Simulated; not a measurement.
zinc blende InP, (001) cell, strained to InAs -3.0% (held in plane at the lattice of InAs strained by -3 %): strain +0.78 and +0.78 % in plane, -0.86 % along the normal after relaxing.

```xyz
4
Lattice="4.2464 0.0000 0.0000 0.0000 4.2464 0.0000 0.0000 0.0000 5.9075" Properties=species:S:1:pos:R:3 pbc="T T T"
In     0.0000     0.0000     0.0000
P      2.1232     0.0000     1.4769
In     2.1232     2.1232     2.9538
P      0.0000     2.1232     4.4306
```

Methods: PBE (plane waves to 420 eV, PAW); r2SCAN (plane waves to 500 eV, PAW); HSE06 (plane waves to 420 eV, PAW). Geometries and values that name no level are of the first. Scalar-relativistic, without spin–orbit coupling; PBE gaps are too small against experiment. Its k-point mesh 7×7×5, Fermi–Dirac width 0.01 eV. HSE06 ran on meshes of its own (5×5×4); its edges and gaps are taken over the mesh and over extra points off it, mostly where PBE has its edges.

All levels ran on one geometry.

| level | mesh | gap (eV) | valence edge over the mean potential (eV) | conduction edge (eV) |
|---|---|---|---|---|
| PBE | 7×7×5 | 0.36 | 3.20 | 3.56 |
| r2SCAN | 7×7×5 | 0.78 | 3.02 | 3.80 |
| HSE06 | 5×5×4 | 1.09 | 2.80 | 3.89 |
